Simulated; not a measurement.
Wall time of one geometry of pentacene (C22H14) on 72 threads on Grace (Neoverse V2), one socket. Gaussian bases, the program's default integral fits or Cholesky factors (for RI-MP2, def2-universal-jkfit and cc-pVTZ-RIFIT instead), an otherwise idle machine; small jobs can leave threads idle. Runs that failed, didn't converge or took under half a second are not listed.

```csv
level/basis,basis functions,asked for,time
RI-MP2/cc-pVTZ,856,energy,5.3 s
PBE/def2-TZVPD,940,energy and forces,6.4 s
r2SCAN/def2-TZVPD,940,energy and forces,8.5 s
PBE0/def2-TZVPD,940,energy and forces,11 s
wB97M-V/def2-TZVPD,940,energy and forces,19 s
CCSD(T)/cc-pVDZ,378,energy,11 min
```
